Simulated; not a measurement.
**How a calculation on BN (P6_3mc, 12 atoms in the cell) responds to its settings**

```yaml
crystal:
  lattice:
    - [2.60640, 0.00000, 0.00000]
    - [-1.30320, 2.25720, 0.00000]
    - [0.00000, 0.00000, 12.78947]
  atoms:
    - { symbol: B, position: [0.00000, 0.00000, 0.00000] }
    - { symbol: B, position: [0.00000, 0.00000, 0.50000] }
    - { symbol: B, position: [0.66667, 0.33333, 0.83325] }
    - { symbol: B, position: [0.33333, 0.66667, 0.33325] }
    - { symbol: B, position: [0.66667, 0.33333, 0.16650] }
    - { symbol: B, position: [0.33333, 0.66667, 0.66650] }
    - { symbol: N, position: [0.00000, 0.00000, 0.87460] }
    - { symbol: N, position: [0.00000, 0.00000, 0.37460] }
    - { symbol: N, position: [0.66667, 0.33333, 0.70785] }
    - { symbol: N, position: [0.33333, 0.66667, 0.20785] }
    - { symbol: N, position: [0.66667, 0.33333, 0.04150] }
    - { symbol: N, position: [0.33333, 0.66667, 0.54150] }
```

Base run A: PBE, PAW files, self-consistent single point.

Its settings: basis.ecutwfc = 420 eV; kpoints.mp_grid.grid = 10 10 2; hamiltonian.xc = pbe; hamiltonian.pseudopotentials = {kind: paw} (the program's default PAW files); scf.occupations.method = methfessel_paxton; scf.occupations.width = 0.05 eV.

The starting cell was generated: these elements placed on a structure prototype, without a prior relaxation; it need not be a known phase or ordering of this composition. Its lattice was rescaled by a random factor within 2.5 % of one. In the base run, with a pressure of about -17 GPa the cell is away from its equilibrium volume at this level. The program's pressure includes its estimate of the finite-basis (Pulay) stress. A gap is left out here, as mesh or smearing make it unsure.

ΔF is the free energy per atom less that of run A. 

```json
[
 {"run": "A", "change": "base", "ΔF (meV/atom)": "0.00", "pressure (GPa)": "-17.42", "largest force (eV/Å)": "0.210", "k-points": "28", "valence electrons": "48"},
 {"run": "B", "change": "2 x 1 x 1 supercell, mesh divided to match; kpoints.mp_grid.grid: 10 10 2 → 5 10 2", "ΔF (meV/atom)": "0.00", "pressure (GPa)": "-17.42", "largest force (eV/Å)": "0.210", "k-points": "36", "valence electrons": "96"},
 {"run": "C", "change": "1 x 2 x 1 supercell, mesh divided to match; kpoints.mp_grid.grid: 10 10 2 → 10 5 2", "ΔF (meV/atom)": "0.00", "pressure (GPa)": "-17.42", "largest force (eV/Å)": "0.210", "k-points": "36", "valence electrons": "96"},
 {"run": "D", "change": "1 x 1 x 2 supercell, mesh divided to match; kpoints.mp_grid.grid: 10 10 2 → 10 10 1", "ΔF (meV/atom)": "0.00", "pressure (GPa)": "-17.42", "largest force (eV/Å)": "0.210", "k-points": "14", "valence electrons": "96"}
]
```

Run C against A: The free energy is nearly the same (within 1 meV/atom), the pressure stays at -17.42 GPa and the largest force stays at 0.210 eV/Å.

Keys are those of the program.
